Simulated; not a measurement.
A geometry from early in the relaxation of the (10-11) surface of crystalline InGaZnO4 (ordered Ga and Zn layers) in its 1x1 cell (cut with top plane O + Zn, bottom plane Ga + O), relaxed from an ideal cut (the real face may reconstruct), with unlike faces, outermost plane spacing 0.22 Å in the ideal cut.

```xyz
35
Lattice="3.3560 0.0000 0.0000 -1.6780 8.7575 0.0000 0.0000 0.0000 29.5000" Properties=species:S:1:pos:R:3 pbc="T T T"
O      0.0000     0.9635     8.0427
Ga     0.0000     2.8795     8.4967
O      0.0000     4.8359     8.5095
In     0.0000     8.6864     8.9905
O      1.6780     2.7697     9.4112
Zn     1.6780     5.3440     9.5160
O      1.6780     7.3701     9.6955
O      1.6780     0.6382    11.0577
Ga     1.6780     2.6010    11.3203
O      1.6780     4.6013    11.4198
In     1.6780     8.1898    11.8513
O      0.0000     2.4993    12.2608
Zn     0.0000     5.0362    12.4708
O      0.0000     7.0218    12.6807
O      0.0000     0.2910    13.8954
Ga     0.0000     2.2559    14.1779
O      0.0000     4.2490    14.3331
In     0.0000     7.8684    14.7606
O      1.6780     2.1605    15.1336
Zn     1.6780     4.7119    15.3640
O      1.6780     6.6958    15.5868
O      0.0000     8.7189    16.7985
Ga     1.6780     1.9243    17.0634
O      1.6780     3.9157    17.2109
In     1.6780     7.5477    17.6587
O      0.0000     1.8331    18.0265
Zn     0.0000     4.3875    18.2185
O      0.0000     6.3630    18.4363
O      1.6780     8.3660    19.7375
Ga     0.0000     1.6027    19.9711
O      0.0000     3.6167    20.0686
In     0.0000     7.1439    20.5108
O      1.6780     1.6089    20.9087
Zn     1.6780     4.1305    20.9941
O      1.6780     6.0777    21.3429
```

Model: 35-atom slab, Ga5In5O20Zn5, 13.2 Å thick at the start, 8x3x1 mesh, Fermi-Dirac 0.025 eV, dipole correction, one frame; held to the part of the start's symmetry that mesh and held atoms allow; no spin, no spin-orbit, no U.

Which of the free atoms feel forces over three tenths of the largest with PBE, and what are they?



```
atom  Fx (eV/Å)     Fy     Fz
----  ---------  -----  -----
O3         0.00  -1.32  -0.09
Ga30       0.00  -0.17   1.19
O31        0.00   0.74   0.40
Ga2        0.00   0.61   0.36
O1         0.00   0.70   0.04
O33        0.00   0.25  -0.62
Zn34       0.00  -0.08  -0.58
O26        0.00  -0.03  -0.56
Ga9        0.00   0.29   0.33
O7         0.00   0.40  -0.16
In11       0.00  -0.22   0.38
O5         0.00  -0.37  -0.20
O12        0.00   0.06  -0.39
Ga23       0.00  -0.02   0.40
```
